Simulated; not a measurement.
Unnamed-code run on NiPbF₆ (R3, 8 atoms in the cell): self-consistent single point.

Method: PBEsol, default PAW files made with PBE (plane waves; the unnamed code).

The change in words: lattice scaled by 0.98; kpoints.mp_grid.grid: 5 5 5 → 6 6 6. Reference geometry:
```xyz
8
Lattice="2.5270 1.4590 4.7052 -2.5270 1.4590 4.7052 0.0000 -2.9179 4.7052" Properties=species:S:1:pos:R:3 pbc="T T T"
Ni     0.0000     0.0000     0.0500
Pb     0.0000     0.0000     7.0578
F      0.7686    -1.5171     5.8510
F     -0.7686     1.5171     8.2646
F      0.9295     1.4242     5.8510
F     -0.9295    -1.4242     8.2646
F     -1.6981     0.0929     5.8510
F      1.6981    -0.0929     8.2646
```
Moments meant for the start (each program seeds them in its own way; μB, in the order of the atoms Ni Pb F F F F F F): 2.0 0.0 0.0 0.0 0.0 0.0 0.0 0.0.

Reference input (self-consistent single point, DFT, PBEsol, plane waves, default PAW files made with PBE): basis.ecutwfc = 420 eV; kpoints.mp_grid.grid = 5 5 5; hamiltonian.xc = pbesol; hamiltonian.pseudopotentials = {kind: paw} (the program's default PAW files); magnetization.spin_polarized = true; scf.occupations.method = fermi_dirac; scf.occupations.width = 0.05 eV. This run's input differs from it in these lines:

Unnamed-code input:
```diff
@@ -2,5 +2,5 @@
   lattice:
-    - [2.527011, 1.458970, 4.705196]
-    - [-2.527011, 1.458970, 4.705196]
-    - [0.000000, -2.917942, 4.705196]
+    - [2.476471, 1.429791, 4.611092]
+    - [-2.476471, 1.429791, 4.611092]
+    - [0.000000, -2.859583, 4.611092]
   atoms:
@@ -17,3 +17,3 @@
 kpoints:
-  mp_grid: { grid: [5, 5, 5] }
+  mp_grid: { grid: [6, 6, 6] }
 hamiltonian:
```

The program printed (abridged):

```
SCF iter   1: F=—  HF=-22368.654444 eV  |F-HF|=—  |Δ(HF+E_count)|=         —  Δρ=2.47e-1 (↑8.67e-2 ↓2.47e-1)  dr2=8.47e1  dr2_m=7.30e0  M=0.204 μB ∫|m|=0.205 μB  β_m=0.30  ethr=3.10e-3  ⟨swp⟩=6.5  Hψ=15152  notcnv=0  defer=31
Mixer restart at iter 1: flushing history
all-band conjugate gradients solve this SCF's bands
preconditioner: auto → Kerker (q_TF=auto, 2.604 Å⁻¹)
   [... lines left out ...]
SCF iter  12: F=—  HF=-22359.956217 eV  |F-HF|=—  |Δ(HF+E_count)|=   3.17e-7  Δρ=3.45e-6 (↑3.10e-6 ↓3.45e-6)  dr2=3.53e-8  dr2_m=3.67e-9  M=2.000 μB ∫|m|=2.056 μB  β_m=0.93  ethr=3.14e-10  ⟨swp⟩=2.4  Hψ=6705  notcnv=0  defer=275
SCF iter  13: F=-22359.956217 eV  HF=-22359.956218 eV  |F-HF|=1.73e-9  |Δ(HF+E_count)|=   6.77e-8  Δρ=1.40e-6 (↑1.29e-6 ↓1.40e-6)  dr2=7.45e-9  dr2_m=1.36e-11  M=2.000 μB ∫|m|=2.056 μB  ethr=4.77e-11  ⟨swp⟩=11.8  Hψ=18751  notcnv=0
SCF 1 converged in 13 iterations: F = -22359.956217 eV  dr2 = 7.45e-9
Magnetization: 2.0004 μB (38.0002 up, 35.9998 down)
Absolute magnetization: 2.0558 μB (∫|ρ↑−ρ↓|, with the PAW one-centre terms)
Spin contamination: 0.0099 ħ² per cell (⟨S²⟩ above its minimum at these occupations)
Per-site moments (μB) at R_I (Å): [(1.593335383597287, 0.7832358170528835), (0.007898461469658904, 0.8430056398489979), (0.05397597030433201, 0.7832358170528835), (0.049167476959361876, 0.8067862519627025), (0.05397597030433169, 0.7832358170528837), [...]
Free energy (F): -22359.956217 eV
Internal energy: -22359.956038 eV  (E = F + TS)
E sigma→0 (E₀):  -22359.956128 eV
Entropy (-TS):   -0.000179 eV (-0.022 meV/atom)
Fermi energy:    6.462026 eV
--- Forces (eV/Å), atoms counted from 1 ---
  atom   1  Ni     0.00000000     0.00000003    -0.89209559
   [... lines left out ...]
  atom   8  F      0.68894836     0.07441585     0.45803800
--- Stress (GPa, compression-positive) ---
       11.035281       0.000000       0.000000
       -0.000000      11.035281      -0.000000
       -0.000000      -0.000000      11.169943
  P = ⅓ Tr σ = 11.0802 GPa (110.802 kbar)
  The stress holds the Pulay correction. Without it, at fixed plane waves, as pw.x and ABINIT print it: P = 10.2868 GPa
```

The run converged in 13 iterations. Against the reference run the free energy goes up by 31.6 meV/atom, the pressure goes from 2.63 to 11.08 GPa, the largest force goes from 0.715 to 0.892 eV/Å and the size of the net moment stays at 0.25 μB/atom.

The starting cell comes from a database of computed structures (which also holds hypothetical and non-ambient phases and stackings), without a prior relaxation at this level. Its lattice was rescaled by up to half a per cent. One atom was moved a little off its site on purpose. For this run, on top of that: lattice scaled by 0.98. With one magnetic atom in the cell only a parallel order is possible. With a pressure of about 11 GPa the cell is away from its equilibrium volume at this level. The unnamed code's pressure includes its estimate of the finite-basis (Pulay) stress. Without the estimate this run gives 10.29 GPa.

Cost on one core of a shared machine: roughly 60 s.
